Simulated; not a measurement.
**AgCl, response to strain**

Base system: AgCl in the rock salt structure (space group Fm-3m, No. 225; a = 5.611 Å). Axes: x, y, z lie along the cube axes.

Strains are applied to the cell and any free atomic positions relax; under biaxial strain the out-of-plane vector relaxes too.

The values are results of Kohn–Sham DFT with the PBE functional, run with PAW and 420 eV plane waves, scalar-relativistic without spin-orbit coupling, not measurements.

| biaxial strain, plane normal [111], relaxed out of plane (%) | out-of-plane strain (%) |
|---|---|
| -2.5 | 3.73 |
| -2.08 | 3.11 |
| -1.67 | 2.49 |
| -1.25 | ? |
| -0.83 | 1.25 |
| -0.42 | 0.63 |
| 0 | 0.00 |

Problem. Fit ε⊥ = −νε + γε² (strains in %) to the rows shown and predict the withheld row.

Solution. Least squares on the printed values gives ν = 1.50 (the biaxial Poisson response) and γ = -0.004 (largest residual 0.01 %); this predicts 1.87 %, and the run gives 1.87 %, in agreement.

Stability against distortions was not tested.
